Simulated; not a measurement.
# A computed series for Ca(OH)2: pressure series

Start from Ca(OH)₂ (space group P-3m1, No. 164; layered).

```
CELL_PARAMETERS angstrom
      3.56116     0.00000     0.00000
     -1.78058     3.08405     0.00000
      0.00000     0.00000     4.76765
ATOMIC_POSITIONS crystal
  Ca 0.00000 0.00000 0.00000
  H  0.66667 0.33333 0.55664
  H  0.33333 0.66667 0.44336
  O  0.66667 0.33333 0.76119
  O  0.33333 0.66667 0.23881
```

Cell and atoms are relaxed at each pressure.

Method: PBEsol (PAW; 420 eV plane waves; without spin-orbit coupling).

Candidates:
(a) pressure 30 GPa
(b) pressure 100 GPa
(c) pressure 75 GPa
(d) pressure 3 GPa
(e) pressure 15 GPa

For the base:

The band gap comes out as 4.19 eV.

Task: Order them by band gap, lowest first.

Result: (b) pressure 100 GPa (3.75 eV), (c) pressure 75 GPa (4.04 eV), (d) pressure 3 GPa (4.46 eV), (a) pressure 30 GPa (4.92 eV), (e) pressure 15 GPa (5.12 eV)

Load acts through the strain it causes; cell and atoms are relaxed under it. Stability against distortions was not tested. No other phases were tried under pressure. No dispersion term is included in the PBEsol runs.
